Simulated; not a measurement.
Start of a relaxation of (Ga,In)P alloy cell GaInP2 (zinc blende start), prepared with a machine-learned potential:

```yaml
crystal:
  lattice:
    - [0.00185, 5.69085, 5.69139]
    - [5.69085, 0.00185, 5.69139]
    - [5.69270, 5.69270, 0.00000]
  atoms:
    - { symbol: In, position: [0.00322, 0.00322, 0.99678] }
    - { symbol: Ga, position: [0.99794, 0.99794, 0.50206] }
    - { symbol: Ga, position: [0.00028, 0.50028, 0.99360] }
    - { symbol: In, position: [0.99916, 0.49916, 0.50564] }
    - { symbol: In, position: [0.49916, 0.99916, 0.99605] }
    - { symbol: Ga, position: [0.50028, 0.00028, 0.50584] }
    - { symbol: In, position: [0.50322, 0.50322, 0.99678] }
    - { symbol: Ga, position: [0.49794, 0.49794, 0.50206] }
    - { symbol: P, position: [0.11227, 0.13795, 0.13864] }
    - { symbol: P, position: [0.13795, 0.11227, 0.61114] }
    - { symbol: P, position: [0.11816, 0.61816, 0.12049] }
    - { symbol: P, position: [0.13103, 0.63103, 0.62903] }
    - { symbol: P, position: [0.61816, 0.11816, 0.14319] }
    - { symbol: P, position: [0.63103, 0.13103, 0.60890] }
    - { symbol: P, position: [0.63795, 0.61227, 0.13864] }
    - { symbol: P, position: [0.61227, 0.63795, 0.61114] }
```

These are PBE (plane waves to 420 eV, PAW) values and carry that method's errors. Scalar-relativistic, without spin–orbit coupling. Its k-point mesh 4×4×4, Fermi–Dirac width 0.01 eV.

Held fixed: nothing of the cell; free forces relaxed under 0.03 eV/Å.

**Question.** What does it relax into, and how much energy is released?

**Answer.** The energy falls by 0.122 eV, and the end has space group Ima2, which the start had and the run cannot lower.

```yaml
crystal:
  lattice:
    - [0.00187, 5.73895, 5.72590]
    - [5.73895, 0.00187, 5.72590]
    - [5.74082, 5.74082, 0.00000]
  atoms:
    - { symbol: In, position: [0.00047, 0.00047, 0.99953] }
    - { symbol: Ga, position: [0.00034, 0.00034, 0.49966] }
    - { symbol: Ga, position: [0.99984, 0.49984, 0.99949] }
    - { symbol: In, position: [0.99975, 0.49975, 0.49989] }
    - { symbol: In, position: [0.49975, 0.99975, 0.00061] }
    - { symbol: Ga, position: [0.49984, 0.99984, 0.50082] }
    - { symbol: In, position: [0.50047, 0.50047, 0.99953] }
    - { symbol: Ga, position: [0.50034, 0.50034, 0.49966] }
    - { symbol: P, position: [0.11467, 0.13565, 0.13514] }
    - { symbol: P, position: [0.13565, 0.11467, 0.61454] }
    - { symbol: P, position: [0.11963, 0.61963, 0.11888] }
    - { symbol: P, position: [0.12965, 0.62965, 0.62961] }
    - { symbol: P, position: [0.61963, 0.11963, 0.14185] }
    - { symbol: P, position: [0.62965, 0.12965, 0.61109] }
    - { symbol: P, position: [0.63565, 0.61467, 0.13514] }
    - { symbol: P, position: [0.61467, 0.63565, 0.61454] }
```
